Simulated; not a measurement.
Take Mg2Ge in the anti-fluorite structure (space group Fm-3m, No. 225; a = 6.2865 Å) as the base. Axes: x, y, z lie along the cube axes.

Calculations: LDA (plane waves to 420 eV, PAW, no spin-orbit coupling).

Modification: uniaxial strain ε_zz = +0.50 %, all other strain components held at zero, atoms relaxed at fixed cell.

Predict the stress tensor and what it implies for the stiffness.

Stress of the strained cell less that of the base (GPa, compression positive):
```
  -0.12    0.00    0.00
   0.00   -0.12    0.00
   0.00    0.00   -0.59
```

Then −Δσ_ii/ε with ε = 0.0050 gives relaxed-ion elastic constants: C33 ≈ 118 GPa.

No phonon test of stability was made.

The program is a code for electronic structure.
